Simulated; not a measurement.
Take MgO in the rock salt structure (space group Fm-3m, No. 225; a = 4.254 Å) as the base. Axes: x, y, z lie along the cube axes.

Computed with PBE, PAW, 420 eV (without spin-orbit coupling).

Strains are applied to the cell and any free atomic positions relax.

One change was made to it. Results:

The valence-band top at Γ (three highest levels, from the VBM) becomes 0.00, 0.00, -0.05 eV (base: 0.00, 0.00, 0.00 eV); the band gap grows by 0.174 eV to 4.64 eV.

### Question
What was done to the base?
(A) uniaxial strain ε_zz = −2.00 %
(B) uniaxial strain ε_zz = −0.50 %
(C) uniaxial strain ε_zz = −1.50 %
(D) uniaxial strain ε_zz = −1.00 %
(E) uniaxial strain ε_zz = +2.50 %

### Answer
A, uniaxial strain ε_zz = −2.00 %. For comparison, the band gap in the other runs: uniaxial strain ε_zz = −1.00 % gives 4.55 eV; uniaxial strain ε_zz = −0.50 % gives 4.50 eV; uniaxial strain ε_zz = +2.50 % gives 4.20 eV; uniaxial strain ε_zz = −1.50 % gives 4.59 eV.

Whether these cells are dynamically stable was not tested.
